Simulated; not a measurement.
A periodic model of amorphous silicon (Si128):

```yaml
crystal:
  lattice:
    - [13.86036, 0.18556, -0.15503]
    - [0.18556, 13.55274, 0.17785]
    - [-0.15503, 0.17785, 14.11459]
  atoms:
    - { symbol: Si, position: [0.74193, 0.25041, 0.02612] }
    - { symbol: Si, position: [0.86040, 0.90639, 0.10318] }
    - { symbol: Si, position: [0.04096, 0.68695, 0.03468] }
    - { symbol: Si, position: [0.30782, 0.26827, 0.85223] }
    - { symbol: Si, position: [0.91937, 0.69784, 0.27933] }
    - { symbol: Si, position: [0.73665, 0.08908, 0.45324] }
    - { symbol: Si, position: [0.90490, 0.45604, 0.06402] }
    - { symbol: Si, position: [0.35194, 0.02054, 0.33667] }
    - { symbol: Si, position: [0.49547, 0.09077, 0.28358] }
    - { symbol: Si, position: [0.30762, 0.54566, 0.91787] }
    - { symbol: Si, position: [0.06587, 0.27084, 0.12750] }
    - { symbol: Si, position: [0.46559, 0.33546, 0.54202] }
    - { symbol: Si, position: [0.39995, 0.45114, 0.27634] }
    - { symbol: Si, position: [0.24212, 0.81518, 0.91393] }
    - { symbol: Si, position: [0.63612, 0.71706, 0.49207] }
    - { symbol: Si, position: [0.15090, 0.53946, 0.39211] }
    - { symbol: Si, position: [0.68519, 0.22553, 0.73721] }
    - { symbol: Si, position: [0.61375, 0.03084, 0.18573] }
    - { symbol: Si, position: [0.03139, 0.59449, 0.89406] }
    - { symbol: Si, position: [0.02248, 0.54992, 0.49703] }
    - { symbol: Si, position: [0.51998, 0.88988, 0.88818] }
    - { symbol: Si, position: [0.12236, 0.04007, 0.83785] }
    - { symbol: Si, position: [0.89168, 0.17802, 0.97692] }
    - { symbol: Si, position: [0.97903, 0.07012, 0.34865] }
    - { symbol: Si, position: [0.78825, 0.78226, 0.19602] }
    - { symbol: Si, position: [0.45881, 0.68133, 0.81538] }
    - { symbol: Si, position: [0.62534, 0.96692, 0.67603] }
    - { symbol: Si, position: [0.65033, 0.10594, 0.04230] }
    - { symbol: Si, position: [0.58075, 0.61578, 0.24291] }
    - { symbol: Si, position: [0.81327, 0.70482, 0.92711] }
    - { symbol: Si, position: [0.74644, 0.97160, 0.99082] }
    - { symbol: Si, position: [0.12111, 0.14129, 0.69470] }
    - { symbol: Si, position: [0.56624, 0.43632, 0.87349] }
    - { symbol: Si, position: [0.73117, 0.69080, 0.06762] }
    - { symbol: Si, position: [0.84065, 0.34513, 0.29845] }
    - { symbol: Si, position: [0.14528, 0.11803, 0.98391] }
    - { symbol: Si, position: [0.93939, 0.81922, 0.97668] }
    - { symbol: Si, position: [0.88051, 0.61758, 0.42527] }
    - { symbol: Si, position: [0.03626, 0.38181, 0.54231] }
    - { symbol: Si, position: [0.82756, 0.41873, 0.81949] }
    - { symbol: Si, position: [0.37888, 0.83526, 0.56184] }
    - { symbol: Si, position: [0.63911, 0.00312, 0.34982] }
    - { symbol: Si, position: [0.30911, 0.37244, 0.59506] }
    - { symbol: Si, position: [0.01351, 0.34092, 0.26705] }
    - { symbol: Si, position: [0.17387, 0.29249, 0.95144] }
    - { symbol: Si, position: [0.30120, 0.08505, 0.07324] }
    - { symbol: Si, position: [0.77463, 0.49604, 0.68023] }
    - { symbol: Si, position: [0.54567, 0.88887, 0.13334] }
    - { symbol: Si, position: [0.19210, 0.38892, 0.47389] }
    - { symbol: Si, position: [0.62491, 0.56572, 0.40032] }
    - { symbol: Si, position: [0.37572, 0.23164, 0.14350] }
    - { symbol: Si, position: [0.47533, 0.05725, 0.66802] }
    - { symbol: Si, position: [0.62340, 0.78281, 0.24274] }
    - { symbol: Si, position: [0.95657, 0.19761, 0.68573] }
    - { symbol: Si, position: [0.97093, 0.32850, 0.79833] }
    - { symbol: Si, position: [0.98548, 0.93400, 0.84752] }
    - { symbol: Si, position: [0.97436, 0.99532, 0.19257] }
    - { symbol: Si, position: [0.45267, 0.16030, 0.53689] }
    - { symbol: Si, position: [0.25299, 0.83223, 0.17690] }
    - { symbol: Si, position: [0.97518, 0.58703, 0.15959] }
    - { symbol: Si, position: [0.63501, 0.54582, 0.76090] }
    - { symbol: Si, position: [0.51723, 0.73937, 0.60955] }
    - { symbol: Si, position: [0.21255, 0.03470, 0.59619] }
    - { symbol: Si, position: [0.99774, 0.85138, 0.69651] }
    - { symbol: Si, position: [0.21678, 0.28610, 0.71011] }
    - { symbol: Si, position: [0.40794, 0.61692, 0.22365] }
    - { symbol: Si, position: [0.63444, 0.83108, 0.00306] }
    - { symbol: Si, position: [0.59006, 0.09539, 0.78120] }
    - { symbol: Si, position: [0.34292, 0.95725, 0.68092] }
    - { symbol: Si, position: [0.58314, 0.81676, 0.74774] }
    - { symbol: Si, position: [0.87602, 0.54188, 0.92210] }
    - { symbol: Si, position: [0.88056, 0.87581, 0.56616] }
    - { symbol: Si, position: [0.27920, 0.96670, 0.83748] }
    - { symbol: Si, position: [0.52839, 0.06313, 0.92873] }
    - { symbol: Si, position: [0.11833, 0.89297, 0.57904] }
    - { symbol: Si, position: [0.41136, 0.86464, 0.39691] }
    - { symbol: Si, position: [0.99032, 0.68000, 0.74453] }
    - { symbol: Si, position: [0.60559, 0.18902, 0.48366] }
    - { symbol: Si, position: [0.21310, 0.05862, 0.23587] }
    - { symbol: Si, position: [0.36241, 0.10519, 0.91270] }
    - { symbol: Si, position: [0.54076, 0.50119, 0.02430] }
    - { symbol: Si, position: [0.49382, 0.58648, 0.67902] }
    - { symbol: Si, position: [0.99332, 0.32082, 0.96671] }
    - { symbol: Si, position: [0.80276, 0.72513, 0.53329] }
    - { symbol: Si, position: [0.23067, 0.75729, 0.55392] }
    - { symbol: Si, position: [0.08444, 0.40511, 0.70443] }
    - { symbol: Si, position: [0.69933, 0.32200, 0.87471] }
    - { symbol: Si, position: [0.82967, 0.65722, 0.68633] }
    - { symbol: Si, position: [0.11970, 0.91527, 0.23936] }
    - { symbol: Si, position: [0.01129, 0.11763, 0.08350] }
    - { symbol: Si, position: [0.08301, 0.57290, 0.65399] }
    - { symbol: Si, position: [0.32705, 0.74545, 0.30724] }
    - { symbol: Si, position: [0.35085, 0.50181, 0.68770] }
    - { symbol: Si, position: [0.23563, 0.63440, 0.67379] }
    - { symbol: Si, position: [0.22831, 0.24353, 0.39648] }
    - { symbol: Si, position: [0.19493, 0.70234, 0.40037] }
    - { symbol: Si, position: [0.63112, 0.31198, 0.59578] }
    - { symbol: Si, position: [0.05255, 0.79588, 0.34435] }
    - { symbol: Si, position: [0.10329, 0.18216, 0.30516] }
    - { symbol: Si, position: [0.39531, 0.42017, 0.83775] }
    - { symbol: Si, position: [0.85984, 0.19053, 0.39711] }
    - { symbol: Si, position: [0.81748, 0.11222, 0.72124] }
    - { symbol: Si, position: [0.58843, 0.37824, 0.26131] }
    - { symbol: Si, position: [0.20109, 0.73242, 0.05569] }
    - { symbol: Si, position: [0.15219, 0.47517, 0.94592] }
    - { symbol: Si, position: [0.35986, 0.28358, 0.30279] }
    - { symbol: Si, position: [0.47192, 0.38133, 0.13297] }
    - { symbol: Si, position: [0.22857, 0.31280, 0.10770] }
    - { symbol: Si, position: [0.19907, 0.48104, 0.11431] }
    - { symbol: Si, position: [0.67164, 0.53582, 0.12332] }
    - { symbol: Si, position: [0.29097, 0.69123, 0.81737] }
    - { symbol: Si, position: [0.52605, 0.24390, 0.34449] }
    - { symbol: Si, position: [0.58238, 0.84623, 0.38713] }
    - { symbol: Si, position: [0.31602, 0.59865, 0.07757] }
    - { symbol: Si, position: [0.37770, 0.92125, 0.10601] }
    - { symbol: Si, position: [0.70802, 0.70221, 0.79332] }
    - { symbol: Si, position: [0.77945, 0.47945, 0.40297] }
    - { symbol: Si, position: [0.50819, 0.44272, 0.40844] }
    - { symbol: Si, position: [0.76976, 0.00481, 0.59926] }
    - { symbol: Si, position: [0.30537, 0.10798, 0.47238] }
    - { symbol: Si, position: [0.09493, 0.49238, 0.24328] }
    - { symbol: Si, position: [0.90656, 0.27482, 0.53872] }
    - { symbol: Si, position: [0.50671, 0.67367, 0.97627] }
    - { symbol: Si, position: [0.39815, 0.81505, 0.97704] }
    - { symbol: Si, position: [0.00003, 0.91904, 0.45285] }
    - { symbol: Si, position: [0.77380, 0.39269, 0.55062] }
    - { symbol: Si, position: [0.85012, 0.04406, 0.87450] }
    - { symbol: Si, position: [0.77118, 0.38319, 0.14100] }
```

Level of theory: PBE, scalar-relativistic without spin-orbit coupling (plane waves to 420 eV, PAW). Neutral PBE cell, relaxed at the zone centre alone; pressure and energy: sampling: a 2×2×2 Γ-centred mesh; Fermi-Dirac width 0.05 eV; no spin polarisation.

It comes from a melt-quench run on a machine-learned potential (CHGNet), relaxed afterwards by DFT. The hot cell started wider than the set density and was brought back towards it in steps. It is the lowest in DFT energy of 4 quenches. It is a model cell: composition and starting density were chosen by hand, and all elements were melted together. No dispersion term was used. Its density started from a set value of 2.26 and ended at 2.25 g/cm³. Cooling (nominally 60 K/ps over its main leg) ran many orders faster than in experiment, which tends to leave more defects and strain. A cell of this size samples the disorder only roughly. Volume and shape were free in the relaxation.

**Question.** Give the pressure, the energy against reference phases and the spacing of the highest filled and lowest empty levels.

**Answer.** 
The pressure on a 2×2×2 Γ-centred mesh is 0.10 GPa. The largest force and stress component on that mesh (the relaxation ran on the zone centre alone) is 0.19 eV/Å and 0.2 GPa and the energy relative to silicon (lowest mix at this level among the phases computed, not always the ambient ones) is 0.248 eV/atom. The gap on a 2×2×2 Γ-centred mesh (PBE) is within the smearing (under twice its width).

**Question.** At PBE and the zone centre, how localised are the states just below and above the Fermi level (participation number: the atoms over which a state spreads)?

**Answer.** The highest filled state is spread over 43.3 atoms' worth, largest on Si123, with weights by element (charge in smoothed Voronoi cells) Si 1.00. The lowest empty state is spread over 53.2 atoms' worth, largest on Si79, with weights by element (charge in smoothed Voronoi cells) Si 1.00.

The levels at the Fermi energy are partly filled. A closed spacing in one fast-quenched cell at PBE doesn't show the material to be a metal.

Bonds are counted up to Si-Si 2.66 Å.

A PBE run started with 1 μB on atoms that lack a bond or may hold spare charge lost its moments; other starts weren't tried.
